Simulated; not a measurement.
**KMgF3, response to strain**

Consider KMgF3 in the cubic perovskite structure (space group Pm-3m, No. 221).

```xyz
5
Lattice="4.0541 0.0000 0.0000 0.0000 4.0541 0.0000 0.0000 0.0000 4.0541" Properties=species:S:1:pos:R:3 pbc="T T T"
K      0.0000     0.0000     0.0000
Mg     2.0271     2.0271     2.0271
F      2.0271     0.0000     2.0271
F      0.0000     2.0271     2.0271
F      2.0271     2.0271     0.0000
```

Cartesian axes are those of the cell as printed.

Strains are applied to the cell and any free atomic positions relax; under biaxial strain the out-of-plane vector relaxes too.

Level of theory: PBE (PAW, no spin-orbit coupling).

```json
[
 {"biaxial strain, plane normal [001], relaxed out of plane (%)": "0", "band gap (eV)": "6.96"},
 {"biaxial strain, plane normal [001], relaxed out of plane (%)": "0.6", "band gap (eV)": "6.90"},
 {"biaxial strain, plane normal [001], relaxed out of plane (%)": "1.2", "band gap (eV)": "6.84"},
 {"biaxial strain, plane normal [001], relaxed out of plane (%)": "1.8", "band gap (eV)": "?"},
 {"biaxial strain, plane normal [001], relaxed out of plane (%)": "3", "band gap (eV)": "6.66"}
]
```

Task: Fit E_g = E₀ + Dε (ε in %) to the rows shown and predict the withheld row.

Result: Least squares on the printed values gives E₀ = 6.96 eV, D = -100.0 meV per % of strain (largest residual 0.00 eV); this predicts 6.78 eV, and the run gives 6.78 eV, in agreement.

Whether these cells are dynamically stable was not tested.
